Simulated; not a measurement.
## How far PBE and r2SCAN part for NiSi2, Ni → V

The reference is NiSi2 (space group Fm-3m, No. 225; a = 5.444 Å; non-magnetic).

(Cell as relaxed with PBE.)

Levels (PAW, earlier PAW set): PBE (420 eV, spin-orbit coupling left out); r2SCAN (500 eV, no SOC).

Each level relaxes its own structure.

| base | PBE | r2SCAN |
|---|---|---|
| volume per atom | 13.45 Å³ | 13.05 Å³ |
| lattice parameter a | 5.444 Å | 5.390 Å |
| band gap | zero | zero |

Modification: full substitution Ni → V; the structure is relaxed again.

| quantity | PBE | r2SCAN |
|---|---|---|
| largest site moment | 1.31 μB | ___ |
| lattice parameter a | 5.764 Å | ___ |
| magnetic state | ferromagnetic | ___ |
| band gap | zero | ___ |

**Question.** Predict the r2SCAN column.

**Answer.** 
- largest site moment, r2SCAN: 1.79 μB
- lattice parameter a, r2SCAN: 5.762 Å
- magnetic state, r2SCAN: ferromagnetic
- band gap, r2SCAN: zero

PBE's largest site moment lies 0.48 μB below r2SCAN's; the two agree on the magnetic state and band gap. Neither level is exact; r2SCAN is the comparison here, not a measurement.

The magnetic state is the one reached from the starting moments; the real material's order can differ, and small cells can't hold many antiferromagnetic ones. Stability against distortions was not tested. As relaxed here, VSi2 is a hypothetical phase, not in the database extracts checked. Starting moments died away, wholly or in part, for the base; another magnetic solution may exist. Spin-polarised in the final run: PBE VSi2 and r2SCAN VSi2; the other runs are not.
